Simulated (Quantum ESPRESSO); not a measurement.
**Quantum ESPRESSO run on Zr₂Al₃Zn (R-3m, 6 atoms in the cell): self-consistent single point**

Computed with PBEsol, PSlibrary PAW (PBE) pseudopotentials (plane waves; Quantum ESPRESSO).

Input:

```fortran
&control
  calculation = 'scf'
  prefix = 'pwscf'
  outdir = './work'
  pseudo_dir = './'
  tprnfor = .true.
  tstress = .true.
/
&system
  ibrav = 0
  nat = 6
  ntyp = 3
  ecutwfc = 55
  ecutrho = 330
  occupations = 'smearing'
  smearing = 'gauss'
  degauss = 0.0099958
  input_dft = 'pbesol'
/
&electrons
  conv_thr = 1.0d-10
  mixing_beta = 0.7
/
ATOMIC_SPECIES
Zr    91.2240  Zr.pbe-spn-kjpaw_psl.1.0.0.UPF
Al    26.9815  Al.pbe-n-kjpaw_psl.1.0.0.UPF
Zn    65.3800  Zn.pbe-dn-kjpaw_psl.1.0.0.UPF
CELL_PARAMETERS angstrom
   2.66596024     1.53919286     4.26784500
  -2.66596024     1.53919286     4.26784500
   0.00000000    -3.07838572     4.26784500
ATOMIC_POSITIONS crystal
Zr    0.62451300    0.62451300    0.62451300
Zr    0.37548700    0.37548700    0.37548700
Al    0.00000000    0.50000000    0.00000000
Al    0.00000000    0.00000000    0.50000000
Al    0.50000000    0.00000000    0.00000000
Zn    0.00000000    0.00000000    0.00000000
K_POINTS automatic
7 7 7  0 0 0
```

Log, with long lists cut:

```
     file Zr.pbe-spn-kjpaw_psl.1.0.0.UPF: wavefunction(s)  4S 4P renormalized
     file Al.pbe-n-kjpaw_psl.1.0.0.UPF: wavefunction(s)  3S 3P renormalized
     file Zn.pbe-dn-kjpaw_psl.1.0.0.UPF: wavefunction(s)  4S 3D renormalized

     Message from routine setup:
     using ibrav=0 with symmetry is DISCOURAGED, use correct ibrav instead
     G-vector sticks info
     --------------------
     sticks:   dense  smooth     PW     G-vecs:    dense   smooth      PW
     Sum        2269    1511    441                71759    39039    6219

     bravais-lattice index     =            0
     lattice parameter (alat)  =       9.9442  a.u.
     unit-cell volume          =     709.0930 (a.u.)^3
     number of atoms/cell      =            6
     number of atomic types    =            3
     number of electrons       =        45.00
     number of Kohn-Sham states=           28
     kinetic-energy cutoff     =      55.0000  Ry
     charge density cutoff     =     330.0000  Ry
     scf convergence threshold =      1.0E-10
     mixing beta               =       0.7000
     number of iterations used =            8  plain     mixing
     Exchange-correlation= PBESOL
                           (   1   4  10   8   0   0   0)

     crystal axes: (cart. coord. in units of alat)
               a(1) = (   0.506623   0.292499   0.811035 )
               a(2) = (  -0.506623   0.292499   0.811035 )
               a(3) = (   0.000000  -0.584998   0.811035 )

     reciprocal axes: (cart. coord. in units 2 pi/alat)
               b(1) = (  0.986928  0.569803  0.410997 )
               b(2) = ( -0.986928  0.569803  0.410997 )
               b(3) = (  0.000000 -1.139606  0.410997 )

     ./Zr.pbe-spn-kjpaw_psl.1.0.0.UPF
     Pseudo is Projector augmented-wave + core cor, Zval = 12.0
     Shape of augmentation charge: PSQ
     Using radial grid of 1225 points,  6 beta functions with:
     Q(r) pseudized with 0 coefficients

     ./Al.pbe-n-kjpaw_psl.1.0.0.UPF
     Pseudo is Projector augmented-wave + core cor, Zval =  3.0
     Shape of augmentation charge: PSQ
     Using radial grid of 1135 points,  6 beta functions with:
     Q(r) pseudized with 0 coefficients

     ./Zn.pbe-dn-kjpaw_psl.1.0.0.UPF
     Pseudo is Projector augmented-wave + core cor, Zval = 12.0
     Shape of augmentation charge: PSQ
     Using radial grid of 1201 points,  6 beta functions with:
     Q(r) pseudized with 0 coefficients

     atomic species   valence    mass     pseudopotential
     Zr               12.00    91.22400     Zr( 1.00)
     Al                3.00    26.98150     Al( 1.00)
     Zn               12.00    65.38000     Zn( 1.00)

     12 Sym. Ops., with inversion, found

   Cartesian axes

     site n.     atom                  positions (alat units)
         1        Zr     tau(   1) = (   0.0000000   0.0000000   1.5195058  )
         2        Zr     tau(   2) = (   0.0000000   0.0000000   0.9135994  )
         3        Al     tau(   3) = (  -0.2533114   0.1462494   0.4055175  )
         4        Al     tau(   4) = (   0.0000000  -0.2924988   0.4055175  )
         5        Al     tau(   5) = (   0.2533114   0.1462494   0.4055175  )
         6        Zn     tau(   6) = (   0.0000000   0.0000000   0.0000000  )

     number of k points=    44  Gaussian smearing, width (Ry)=  0.0100
                       cart. coord. in units 2pi/alat
        k(    1) = (   0.0000000   0.0000000   0.0000000), wk =   0.0058309
        k(    2) = (   0.0000000  -0.1628009   0.0587139), wk =   0.0349854
        k(    3) = (   0.0000000  -0.3256017   0.1174278), wk =   0.0349854
   [... 41 lines left out ...]

     Dense  grid:    71759 G-vectors     FFT dimensions: (  60,  60,  60)

     Smooth grid:    39039 G-vectors     FFT dimensions: (  48,  48,  48)

     Initial potential from superposition of free atoms

     starting charge      44.9856, renormalised to      45.0000

     Self-consistent Calculation

     iteration #  1     ecut=    55.00 Ry     beta= 0.70
     Davidson diagonalization with overlap
     ethr =  1.00E-02,  avg # of iterations =  2.3

     Threshold (ethr) on eigenvalues was too large:
     Diagonalizing with lowered threshold

     Davidson diagonalization with overlap
     ethr =  1.18E-04,  avg # of iterations =  6.4

     total energy              =    -963.11198318 Ry
     estimated scf accuracy    <       0.06784929 Ry

     iteration #  2     ecut=    55.00 Ry     beta= 0.70
     Davidson diagonalization with overlap
     ethr =  1.51E-04,  avg # of iterations =  2.1

     total energy              =    -963.11822827 Ry
     estimated scf accuracy    <       0.03274943 Ry

     iteration #  3     ecut=    55.00 Ry     beta= 0.70
     Davidson diagonalization with overlap
     ethr =  7.28E-05,  avg # of iterations =  2.2

     total energy              =    -963.12705878 Ry
     estimated scf accuracy    <       0.00452866 Ry

   [... 6 blocks of this kind left out ...]

     iteration # 10     ecut=    55.00 Ry     beta= 0.70
     Davidson diagonalization with overlap
     ethr =  6.63E-12,  avg # of iterations =  2.9

     total energy              =    -963.12802792 Ry
     estimated scf accuracy    <          5.7E-10 Ry

     iteration # 11     ecut=    55.00 Ry     beta= 0.70
     Davidson diagonalization with overlap
     ethr =  1.26E-12,  avg # of iterations =  4.9

     End of self-consistent calculation

          k = 0.0000 0.0000 0.0000 (  4903 PWs)   bands (ev):

   -37.2574 -37.1747 -15.4301 -15.4100 -15.4100 -15.1924 -15.1924 -15.1590
     1.6008   3.8646   3.8646   3.9677   4.1294   4.1294   7.6305   8.6378
     8.6378   8.8336   8.9020   8.9286   8.9286   9.1421   9.1421  12.4402
    13.7201  13.9231  13.9231  14.3729

          k = 0.0000-0.1628 0.0587 (  4887 PWs)   bands (ev):

   -37.2545 -37.1776 -15.4349 -15.4154 -15.4109 -15.1928 -15.1871 -15.1545
     1.7602   3.8592   3.8638   3.9764   4.1216   4.1267   6.8764   8.1995
     8.2989   8.3302   8.9163   9.1690   9.5686   9.6407  10.0069  12.8765
    13.7427  13.8641  13.9427  14.2205

   [... 42 blocks of this kind left out ...]

     the Fermi energy is    11.2611 ev

!    total energy              =    -963.12802792 Ry
     estimated scf accuracy    <          8.4E-11 Ry
     smearing contrib. (-TS)   =      -0.00196017 Ry
     internal energy E=F+TS    =    -963.12606775 Ry

     The total energy is F=E-TS. E is the sum of the following terms:
     one-electron contribution =    -125.02152133 Ry
     hartree contribution      =      94.49690942 Ry
     xc contribution           =     -90.18417481 Ry
     ewald contribution        =    -235.80387975 Ry
     one-center paw contrib.   =    -606.61340128 Ry

     convergence has been achieved in  11 iterations

     Forces acting on atoms (cartesian axes, Ry/au):

     atom    1 type  1   force =     0.00000000    0.00000000   -0.00155757
     atom    2 type  1   force =     0.00000000    0.00000000    0.00155757
     atom    3 type  2   force =    -0.00000000   -0.00000000    0.00000000
     atom    4 type  2   force =     0.00000000   -0.00000000    0.00000000
     atom    5 type  2   force =     0.00000000   -0.00000000   -0.00000000
     atom    6 type  3   force =     0.00000000    0.00000000    0.00000000

     Total force =     0.002203     Total SCF correction =     0.000004

          total   stress  (Ry/bohr**3)                   (kbar)     P=      -37.81
  -0.00025143   0.00000000   0.00000000          -36.99        0.00        0.00
  -0.00000000  -0.00025143   0.00000000           -0.00      -36.99        0.00
  -0.00000000   0.00000000  -0.00026831           -0.00        0.00      -39.47

   JOB DONE.
```

The run converged in 11 iterations.

The starting cell comes from a database of computed structures (which also holds hypothetical and non-ambient phases and stackings), without a prior relaxation at this level. Its lattice was rescaled by a random factor within 2.5 % of one. With a pressure of about -4 GPa the cell is away from its equilibrium volume at this level.

Cost on one core of a shared machine: roughly 6 min.
